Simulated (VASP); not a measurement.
## SrO: energy against strain

SrO (rock salt, Fm-3m, 17.625 Å³/atom and stress up to 0.06 GPa in the relaxed cell, cube axes along x, y and z) under an equal strain ε along x and y, with z held. PBE in VASP (plane waves, PAW), 600 eV, 10×10×10 Γ-centred mesh, Gaussian smearing 0.05 eV; ions are relaxed, or left where forces stay under 0.02 eV/Å, within the symmetry of each cell.

Here s stands for strain and y for E less E0.

```
strain (%)  E less E0 (meV/atom)
----------  --------------------
-3.00                          ?
-1.50                       5.86
-1.00                       2.64
-0.50                       0.71
0.00                        0.00
0.50                        0.43
1.00                        1.94
1.50                        4.46
```

The 7 complete rows are fitted with a parabola, y against s. Least squares gives y = -0.003 - 0.4200·s + 2.2943·s². Residuals (row less fit): 0.071, -0.071, -0.071, 0.003, 0.069, 0.069, -0.069; standard error 0.086 (degrees of freedom: 4). Twice the quadratic coefficient over the volume, 2 × 2.2943 meV × 10⁴ × 0.1602 / 17.625 Å³, is the elastic constants 2(C11 + C12) = 417 ± 7 GPa (± standard error of the fit, which holds the terms cut off).

What does the fit predict for y at s = -3.00, and how far is the calculated value from it?

y = -0.003 - 0.4200 × (-3.0) + 2.2943 × (-3.0)² = 21.906 meV/atom. The calculation gives 24.02 meV/atom, 2.114 meV/atom above the prediction (8.8 % of the range of y in the table). The row lies outside the fitted rows, so this is an extrapolation. From the scatter of the fitted rows alone, a prediction at this place has a standard error of 0.328 meV/atom, so the miss is 6.4 times that.

A polynomial of degree 3 through the 12 other runs of the series gives 23.93 there, so most of the miss is curvature that the fit leaves out. Rows are the converged runs of the series near zero and its far end, less any whose ions stayed unrelaxed beside relaxed ones; series whose fitted rows scatter by over a few per cent of the range, as at a crossing or softening among them, aren't shown in this form. Most that stay on the fit to the last digits aren't either.
